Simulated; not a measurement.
# SrTiO3: energy against volume

SrTiO3 (cubic perovskite, Pm-3m, 11.783 Å³/atom at rest, cube axes along x, y and z) under an equal strain ε along all three axes. PBEsol in a plane-wave DFT program (PAW, default set), 420 eV, 9×9×9 Γ-centred mesh, Fermi-Dirac smearing 0.05 eV; ions are relaxed within the symmetry of each cell.

Here V stands for volume and E for E less E0.

| volume (Å³/atom) | E less E0 (meV/atom) | pressure (GPa) |
|---|---|---|
| 11.158 | 21.13 | 11.41 |
| 11.364 | 9.18 | 7.29 |
| 11.572 | 2.25 | 3.49 |
| 11.783 | 0.00 | -0.01 |
| 11.996 | 2.16 | -3.21 |
| 12.212 | 8.48 | -6.16 |
| 12.431 | 18.77 | -8.85 |
| 12.876 | ? | ? |

Fit E of the 7 rows that show it with the third-order Birch-Murnaghan form, a cubic in V^(-2/3). With u = V^(-2/3) - 0.193, the rows have u = 0.007267, 0.004839, 0.002461, 0.000121, -0.002172, -0.004429, -0.006650. Least squares gives E = 0.001 - 100.81·u + 411453·u² + 340619·u³. Residuals (row less fit): 0.002, -0.006, 0.000, 0.005, 0.002, -0.009, 0.003; standard error 0.008 (degrees of freedom: 3). Its minimum lies at u = 0.000122, so V0 = (0.193122)^(-3/2) = 11.78. There d²E/du² = 823200 and d³E/du³ = 2044000, so B0 = (4/9) × 11.78^(-7/3) × 823200 × 0.160218 = 186 GPa (the last factor turns the table's units into GPa).

Question: Estimate the missing E (V = 12.876); what did the run itself give?

Answer: u = -0.010969, so E = 0.001 - 100.81 × (-0.010969) + 411453 × (-0.010969)² + 340619 × (-0.010969)³ = 50.163 meV/atom. The calculation gives 50.09 meV/atom, 0.073 meV/atom below the prediction (0.1 % of the range of E in the table). The row lies outside the fitted rows, so this is an extrapolation. From the scatter of the fitted rows alone, a prediction at this place has a standard error of 0.046 meV/atom, so the miss is 1.6 times that.

The primitive cell can neither tilt nor turn polar against its symmetry, as such crystals can under strain. Other structures, which can take over under pressure, weren't tried. SrTiO3 is here the ideal cubic form; the compound is cubic at room temperature and distorts only at low temperature. Rows are the converged runs of the series near zero and its far end; series whose fitted rows scatter by over a few per cent of the range, as at a crossing or softening among them, aren't shown in this form.
